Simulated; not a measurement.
```xyz
18
Lattice="4.3750 0.0000 0.0000 -2.1875 3.7889 0.0000 0.0000 0.0000 30.6188" Properties=species:S:1:pos:R:3 pbc="T T T"
Al     0.0000     0.0000    -0.1458
As     0.0000     0.0000     2.3412
Al     0.0000     2.5259     3.0531
As     0.0000     2.5259     5.5381
Al     2.1875     1.2630     6.2502
As     2.1875     1.2630     8.7364
Al     0.0000     0.0000     9.4421
As     0.0000     0.0000    11.9145
In     0.0000     2.5259    12.8114
As     0.0000     2.5259    15.4820
In     2.1875     1.2630    16.3753
As     2.1875     1.2630    19.0477
In     0.0000     0.0000    19.9415
As     0.0000     0.0000    22.6144
In     0.0000     2.5259    23.5094
As     0.0000     2.5259    26.1815
In     2.1875     1.2630    27.0817
As     2.1875     1.2630    29.7708
```

Levels used, each named beside its values: PBE (plane waves to 420 eV, PAW); HSE06 (plane waves to 420 eV, PAW); HSE06 with spin-orbit coupling (plane waves to 420 eV, PAW). Geometries and values that name no level are of the first. Values not marked SOC have no spin–orbit coupling; PBE gaps are too small against experiment. Its k-point mesh 9×9×1, Fermi–Dirac width 0.01 eV. HSE06 ran on meshes of its own (6×6×1); its edges and gaps are taken over the mesh and over extra points off it, mostly where PBE has its edges.

Q: This cell holds two materials in layers. Name them, and give its gap.

A: A (111) superlattice of 4 double layers of AlAs and 5 of InAs (both in the zinc blende type), in-plane lattice that of InAs; the cell holds Al4As9In5.
The strain of bulk AlAs held on this lattice, in plane and along the normal is +8.01 %, then -3.35 % and the PBE gap of the superlattice over the mesh and listed points off it comes out as under 0.05 eV. The slope of the mean potential energy in AlAs comes out as -1.5 MV/cm × e and the slope of the mean potential energy in InAs is +1.1 MV/cm × e. The HSE06 gap of the superlattice over the mesh and listed points off it comes out as 0.54 eV and the HSE06+SOC gap of the superlattice over the mesh and listed points off it is 0.42 eV.
